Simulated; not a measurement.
Start of a relaxation of a bare wurtzite ZnS nanowire along [0001], 12 atoms a period:

```yaml
crystal:
  lattice:
    - [15.00000, 0.00000, 0.00000]
    - [0.00000, 15.50000, 0.00000]
    - [0.00000, 0.00000, 6.32000]
  atoms:
    - { symbol: Zn, position: [0.37167, 0.42830, 0.00000] }
    - { symbol: S, position: [0.37167, 0.42830, 0.37600] }
    - { symbol: Zn, position: [0.37167, 0.57170, 0.50000] }
    - { symbol: S, position: [0.37167, 0.57170, 0.87600] }
    - { symbol: Zn, position: [0.50000, 0.35659, 0.50000] }
    - { symbol: S, position: [0.50000, 0.35659, 0.87600] }
    - { symbol: Zn, position: [0.50000, 0.64341, 0.00000] }
    - { symbol: S, position: [0.50000, 0.64341, 0.37600] }
    - { symbol: Zn, position: [0.62833, 0.42830, 0.00000] }
    - { symbol: S, position: [0.62833, 0.42830, 0.37600] }
    - { symbol: Zn, position: [0.62833, 0.57170, 0.50000] }
    - { symbol: S, position: [0.62833, 0.57170, 0.87600] }
```

These are PBE (plane waves to 420 eV, PAW) values and carry that method's errors. Mesh 1×1×6. No spin polarisation, so a magnetic state wasn't tested. Periodic along z alone, with about 11 Å of vacuum beside it. An idealised model, cut from the bulk lattice. Fermi–Dirac width 0.02 eV. Atoms and the period are free.

Question: What does it relax into, and how much energy is released?

Answer: The free energy falls by 3.115 eV a period.

```yaml
crystal:
  lattice:
    - [15.00000, 0.00000, 0.00000]
    - [0.00000, 15.50000, 0.00000]
    - [0.00000, 0.00000, 6.16342]
  atoms:
    - { symbol: Zn, position: [0.39796, 0.44299, 0.00917] }
    - { symbol: S, position: [0.36363, 0.42381, 0.36683] }
    - { symbol: Zn, position: [0.39796, 0.55701, 0.50917] }
    - { symbol: S, position: [0.36363, 0.57619, 0.86683] }
    - { symbol: Zn, position: [0.50000, 0.38598, 0.50917] }
    - { symbol: S, position: [0.50000, 0.34762, 0.86683] }
    - { symbol: Zn, position: [0.50000, 0.61402, 0.00917] }
    - { symbol: S, position: [0.50000, 0.65238, 0.36683] }
    - { symbol: Zn, position: [0.60204, 0.44299, 0.00917] }
    - { symbol: S, position: [0.63637, 0.42381, 0.36683] }
    - { symbol: Zn, position: [0.60204, 0.55701, 0.50917] }
    - { symbol: S, position: [0.63637, 0.57619, 0.86683] }
```
